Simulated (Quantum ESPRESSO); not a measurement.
**Worked example: self-consistent single point of Mo (Im-3m, 1 atom in the cell) in Quantum ESPRESSO**

Level of theory: PBE, PSlibrary ultrasoft (PBE) pseudopotentials (plane waves; Quantum ESPRESSO).

This input was run:

```fortran
&control
   calculation = 'scf',
   prefix = 'scf',
   outdir = './tmp/',
   pseudo_dir = './',
   tprnfor = .true.,
   tstress = .true.,
/
&system
   ibrav = 0,
   nat = 1,
   ntyp = 1,
   ecutwfc = 55,
   ecutrho = 330,
   occupations = 'smearing',
   smearing = 'marzari-vanderbilt',
   degauss = 0.0147,
/
&electrons
   conv_thr = 1.0d-9,
/
ATOMIC_SPECIES
Mo    95.9500  Mo.pbe-spn-rrkjus_psl.1.0.0.UPF
CELL_PARAMETERS angstrom
  -1.607567000     1.607567000     1.607567000
   1.607567000    -1.607567000     1.607567000
   1.607567000     1.607567000    -1.607567000
ATOMIC_POSITIONS crystal
Mo    0.000000000    0.000000000    0.000000000
K_POINTS automatic
19 19 19  0 0 0
```

The program printed (abridged):

```
     file Mo.pbe-spn-rrkjus_psl.1.0.0.UPF: wavefunction(s)  4S renormalized
     Message from routine setup:
     using ibrav=0 with symmetry is DISCOURAGED, use correct ibrav instead
     G-vector sticks info
     --------------------
     sticks:   dense  smooth     PW     G-vecs:    dense   smooth      PW
     Sum         689     459    155                11393     6099    1205

     bravais-lattice index     =            0
     lattice parameter (alat)  =       5.2617  a.u.
     unit-cell volume          =     112.1408 (a.u.)^3
     number of atoms/cell      =            1
     number of atomic types    =            1
     number of electrons       =        14.00
     number of Kohn-Sham states=           11
     kinetic-energy cutoff     =      55.0000  Ry
     charge density cutoff     =     330.0000  Ry
     scf convergence threshold =      1.0E-09
     mixing beta               =       0.7000
     number of iterations used =            8  plain     mixing
     Exchange-correlation= PBE
                           (   1   4   3   4   0   0   0)

     crystal axes: (cart. coord. in units of alat)
               a(1) = (  -0.577350   0.577350   0.577350 )
               a(2) = (   0.577350  -0.577350   0.577350 )
               a(3) = (   0.577350   0.577350  -0.577350 )

     reciprocal axes: (cart. coord. in units 2 pi/alat)
               b(1) = (  0.000000  0.866025  0.866025 )
               b(2) = (  0.866025  0.000000  0.866025 )
               b(3) = (  0.866025  0.866025  0.000000 )

     ./Mo.pbe-spn-rrkjus_psl.1.0.0.UPF
     Pseudo is Ultrasoft + core correction, Zval = 14.0
     Using radial grid of 1229 points,  6 beta functions with:
     Q(r) pseudized with 0 coefficients

     atomic species   valence    mass     pseudopotential
     Mo               14.00    95.95000     Mo( 1.00)

     48 Sym. Ops., with inversion, found

   Cartesian axes

     site n.     atom                  positions (alat units)
         1        Mo     tau(   1) = (   0.0000000   0.0000000   0.0000000  )

     number of k points=   220  Marzari-Vanderbilt smearing, width (Ry)=  0.0147

     Number of k-points >= 100: set verbosity='high' to print them.

     Dense  grid:    11393 G-vectors     FFT dimensions: (  32,  32,  32)

     Smooth grid:     6099 G-vectors     FFT dimensions: (  25,  25,  25)

     Initial potential from superposition of free atoms

     starting charge      13.9991, renormalised to      14.0000

     Self-consistent Calculation

     iteration #  1     ecut=    55.00 Ry     beta= 0.70
     Davidson diagonalization with overlap
     ethr =  1.00E-02,  avg # of iterations =  3.2

     Threshold (ethr) on eigenvalues was too large:
     Diagonalizing with lowered threshold

     Davidson diagonalization with overlap
     ethr =  2.83E-04,  avg # of iterations =  1.7

     total energy              =    -139.49986320 Ry
     estimated scf accuracy    <       0.04199669 Ry

     iteration #  2     ecut=    55.00 Ry     beta= 0.70
     Davidson diagonalization with overlap
     ethr =  3.00E-04,  avg # of iterations =  2.0

     total energy              =    -139.51030188 Ry
     estimated scf accuracy    <       0.00574399 Ry

     iteration #  3     ecut=    55.00 Ry     beta= 0.70
     Davidson diagonalization with overlap
     ethr =  4.10E-05,  avg # of iterations =  2.4

     total energy              =    -139.51148022 Ry
     estimated scf accuracy    <       0.00011861 Ry

   [... 3 blocks of this kind left out ...]

     iteration #  7     ecut=    55.00 Ry     beta= 0.70
     Davidson diagonalization with overlap
     ethr =  1.72E-10,  avg # of iterations =  1.0

     total energy              =    -139.51149221 Ry
     estimated scf accuracy    <          5.7E-09 Ry

     iteration #  8     ecut=    55.00 Ry     beta= 0.70
     Davidson diagonalization with overlap
     ethr =  4.09E-11,  avg # of iterations =  2.0

     End of self-consistent calculation

     Number of k-points >= 100: set verbosity='high' to print the bands.

     the Fermi energy is    19.8728 ev

!    total energy              =    -139.51149221 Ry
     estimated scf accuracy    <          4.0E-11 Ry
     smearing contrib. (-TS)   =       0.00004503 Ry
     internal energy E=F+TS    =    -139.51153724 Ry

     The total energy is F=E-TS. E is the sum of the following terms:
     one-electron contribution =     -21.38471806 Ry
     hartree contribution      =      18.67678562 Ry
     xc contribution           =     -19.40361969 Ry
     ewald contribution        =    -117.39998510 Ry

     convergence has been achieved in   8 iterations

     Forces acting on atoms (cartesian axes, Ry/au):

     atom    1 type  1   force =     0.00000000    0.00000000    0.00000000

     Total force =     0.000000     Total SCF correction =     0.000000

          total   stress  (Ry/bohr**3)                   (kbar)     P=     -129.27
  -0.00087876  -0.00000000  -0.00000000         -129.27       -0.00       -0.00
  -0.00000000  -0.00087876  -0.00000000           -0.00     -129.27       -0.00
  -0.00000000  -0.00000000  -0.00087876           -0.00       -0.00     -129.27

   JOB DONE.
```

The run converged in 8 iterations.

The starting cell comes from a database of computed structures (which also holds hypothetical and non-ambient phases and stackings), without a prior relaxation at this level. Its lattice was rescaled by a random factor within 2.5 % of one. Spin polarisation is off. With a pressure of about -13 GPa the cell is away from its equilibrium volume at this level.
